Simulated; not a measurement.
**(Al,Lu)N: AlLu₃N₄**

A 64-atom cell of (Al,Lu)N started in the wurtzite structure, site fractions Al 0.250, Lu 0.750, short-range order 0.00 among the nearest mixed sites of the first mixed sublattice (0 is random, a negative value favours unlike neighbours), space group P1 at the end.

All values below come from PBE (plane waves to 420 eV, PAW). Spin–orbit coupling is left out; PBE gaps are too small against experiment. Its k-point mesh 3×3×3, Fermi–Dirac width 0.01 eV.

```
Property                                                                                                                                                                                                                            Result
--------------------------------------------------------  --------------------------------------------------------------------------------------------------------------------------------------------------------------------------------
volume per atom                                                                                                                                                                                                                   14.58 Å³
Lu–N bonds (within 1.22 times the sum of covalent radii)                                                                                                                                     2.312 Å on average, from 2.109 to 3.043 (120)
Al–N bonds (within 1.22 times the sum of covalent radii)                                                                                                                                      1.991 Å on average, from 1.921 to 2.093 (32)
check of the structure type                               not passed: over a tenth of the atoms count other neighbours than the ideal type within 1.2 times their shortest bond (scaled by covalent radii), so no mixing enthalpy is given
PBE gap over the mesh and listed points off it                                                                                                                                                                                     1.67 eV
```

```yaml
crystal:
  lattice:
    - [1.83505, -9.67888, -4.86635]
    - [-1.83915, 9.69321, -4.90235]
    - [9.25080, 3.23395, 4.88449]
  atoms:
    - { symbol: Lu, position: [0.60678, 0.27152, 0.32558] }
    - { symbol: Lu, position: [0.35104, 0.40088, 0.20895] }
    - { symbol: Al, position: [0.82632, 0.87653, 0.20018] }
    - { symbol: Lu, position: [0.37004, 0.90510, 0.72528] }
    - { symbol: Lu, position: [0.59738, 0.52388, 0.57670] }
    - { symbol: Al, position: [0.08511, 0.99947, 0.57701] }
    - { symbol: Lu, position: [0.36728, 0.64864, 0.46909] }
    - { symbol: Lu, position: [0.86983, 0.15201, 0.46361] }
    - { symbol: Lu, position: [0.09765, 0.77324, 0.33377] }
    - { symbol: Al, position: [0.57473, 0.98422, 0.07951] }
    - { symbol: Lu, position: [0.35085, 0.12998, 0.94914] }
    - { symbol: Al, position: [0.59074, 0.75705, 0.84801] }
    - { symbol: Lu, position: [0.10477, 0.27356, 0.83133] }
    - { symbol: Lu, position: [0.85549, 0.38828, 0.70838] }
    - { symbol: Lu, position: [0.12672, 0.53822, 0.08629] }
    - { symbol: Lu, position: [0.85133, 0.65087, 0.95200] }
    - { symbol: Lu, position: [0.17909, 0.02382, 0.16618] }
    - { symbol: Lu, position: [0.92002, 0.13222, 0.04252] }
    - { symbol: Al, position: [0.43105, 0.64231, 0.03755] }
    - { symbol: Lu, position: [0.94484, 0.65190, 0.55002] }
    - { symbol: Al, position: [0.16256, 0.23864, 0.41079] }
    - { symbol: Lu, position: [0.69837, 0.78801, 0.41256] }
    - { symbol: Lu, position: [0.94268, 0.38996, 0.28869] }
    - { symbol: Lu, position: [0.44730, 0.90305, 0.29806] }
    - { symbol: Lu, position: [0.67777, 0.52488, 0.15582] }
    - { symbol: Al, position: [0.16971, 0.74993, 0.91609] }
    - { symbol: Lu, position: [0.93051, 0.90052, 0.78592] }
    - { symbol: Lu, position: [0.20720, 0.53711, 0.67652] }
    - { symbol: Al, position: [0.67314, 0.99981, 0.67774] }
    - { symbol: Lu, position: [0.43336, 0.14752, 0.54376] }
    - { symbol: Lu, position: [0.70308, 0.27461, 0.92492] }
    - { symbol: Lu, position: [0.42380, 0.39022, 0.77795] }
    - { symbol: N, position: [0.36445, 0.03550, 0.33164] }
    - { symbol: N, position: [0.12916, 0.18164, 0.22417] }
    - { symbol: N, position: [0.61443, 0.67971, 0.18982] }
    - { symbol: N, position: [0.13565, 0.67881, 0.73222] }
    - { symbol: N, position: [0.35909, 0.29409, 0.55952] }
    - { symbol: N, position: [0.87925, 0.79761, 0.58001] }
    - { symbol: N, position: [0.12878, 0.39251, 0.45708] }
    - { symbol: N, position: [0.63371, 0.92926, 0.48802] }
    - { symbol: N, position: [0.86473, 0.53204, 0.32931] }
    - { symbol: N, position: [0.36590, 0.78029, 0.06624] }
    - { symbol: N, position: [0.11965, 0.89465, 0.95161] }
    - { symbol: N, position: [0.39262, 0.55952, 0.85469] }
    - { symbol: N, position: [0.86922, 0.05359, 0.82542] }
    - { symbol: N, position: [0.62335, 0.14253, 0.70737] }
    - { symbol: N, position: [0.90589, 0.31325, 0.08765] }
    - { symbol: N, position: [0.61552, 0.40808, 0.94574] }
    - { symbol: N, position: [0.44467, 0.28321, 0.15618] }
    - { symbol: N, position: [0.23210, 0.43897, 0.03842] }
    - { symbol: N, position: [0.69376, 0.90583, 0.04406] }
    - { symbol: N, position: [0.19665, 0.92018, 0.55050] }
    - { symbol: N, position: [0.48060, 0.56693, 0.41318] }
    - { symbol: N, position: [0.96143, 0.02418, 0.40817] }
    - { symbol: N, position: [0.21411, 0.67271, 0.30350] }
    - { symbol: N, position: [0.69198, 0.13635, 0.27213] }
    - { symbol: N, position: [0.93322, 0.79428, 0.16410] }
    - { symbol: N, position: [0.49161, 0.04907, 0.94247] }
    - { symbol: N, position: [0.18871, 0.14420, 0.76535] }
    - { symbol: N, position: [0.47854, 0.79312, 0.69403] }
    - { symbol: N, position: [0.98175, 0.31331, 0.66642] }
    - { symbol: N, position: [0.70410, 0.41197, 0.54164] }
    - { symbol: N, position: [0.96467, 0.54882, 0.91675] }
    - { symbol: N, position: [0.69014, 0.67586, 0.79262] }
```
